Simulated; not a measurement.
Consider Sc in the hcp (Mg type) structure (space group P6_3/mmc, No. 194; a = 3.3180 Å, c = 5.1860 Å; relaxed with 0.1 eV smearing). Axes: x lies along a and z along c of the hexagonal cell.

Structures relaxed with Kohn–Sham DFT with the PBE functional, run with PAW and 420 eV plane waves, without spin-orbit coupling, earlier PAW set.

Base:

Simulated powder pattern, Cu Kα1, λ = 1.54056 Å (kinematic, ideal powder, no thermal factors, no anomalous dispersion; the 14 strongest lines at most, above 2 %, up to 2θ = 90°):

| 2θ (°) | I/Imax (%) | hkl |
|---|---|---|
| 31.10 | 25 | (100) |
| 34.56 | 24 | (002) |
| 35.69 | 100 | (101) |
| 47.17 | 14 | (102) |
| 55.33 | 17 | (110) |
| 62.67 | 16 | (103) |
| 64.84 | 2.4 | (200) |
| 66.90 | 17 | (112) |
| 67.60 | 13 | (201) |
| 72.90 | 2.2 | (004) |
| 75.60 | 2.9 | (202) |
| 81.35 | 2.4 | (104) |
| 88.39 | 5.9 | (203) |

Modification: tensor shear ε_yz = +3.97 % (engineering shear γ = 0.0794), atoms relaxed at fixed cell.

**Question.** Predict the new powder pattern.

**Answer.** 
Simulated powder pattern, Cu Kα1, λ = 1.54056 Å (kinematic, ideal powder, no thermal factors, no anomalous dispersion; the 14 strongest lines at most, above 2 %, up to 2θ = 90°):

| 2θ (°) | I/Imax (%) | hkl |
|---|---|---|
| 31.12 | 44 | (100) |
| 31.17 | 25 | (010) |
| 34.52 | 50 | (011) |
| 34.65 | 68 | (002) |
| 35.10 | 100 | (101) |
| 36.35 | 90 | (1 0 -1) |
| 37.01 | 41 | (0 1 -1) |
| 55.33 | 16 | (2 -1 0) |
| 55.44 | 31 | (110) |
| 61.57 | 17 | (103) |
| 64.02 | 14 | (1 0 -3) |
| 64.66 | 18 | (112) |
| 66.95 | 16 | (2 -1 2) |
| 69.39 | 14 | (1 1 -2) |

The indices refer to the base's conventional cell; one index is shown for lines that coincide. The space group is now C2/m (No. 12).

The cells carry an imposed strain or load. No phonon test of stability was made. All final runs are without spin polarisation.
